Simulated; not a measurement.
KNbO3 with two functionals, isotropic strain +2.59 %

Base system: KNbO3 (space group P4mm, No. 99; a = 3.993 Å, c = 4.223 Å).

(Cell as relaxed with PBE.)

Levels (PAW): PBE (420 eV, without spin-orbit coupling); r2SCAN (500 eV, without spin-orbit coupling).

Each level relaxes its own structure.

| base | PBE | r2SCAN |
|---|---|---|
| volume per atom | 13.46 Å³ | 12.98 Å³ |
| lattice parameter a | 3.993 Å | 3.975 Å |

Modification: an isotropic linear strain of +2.59 %; the atoms relax in the strained cell.

```tsv
quantity	PBE	r2SCAN
energy relative to the base (free energy F)	+29 meV/atom	+33 meV/atom
pressure (mean of the normal stresses, compression positive)	-7.88 GPa	-9.46 GPa
largest internal atomic displacement	0.056 Å	0.053 Å
```

PBE's energy relative to the base lies 4.7 meV/atom below r2SCAN's; PBE's pressure lies 1.588 GPa above r2SCAN's. Neither level is exact; r2SCAN is the comparison here, not a measurement.

No phonon test of stability was made. This is not the structure that KNbO3 has at room temperature and ambient pressure.
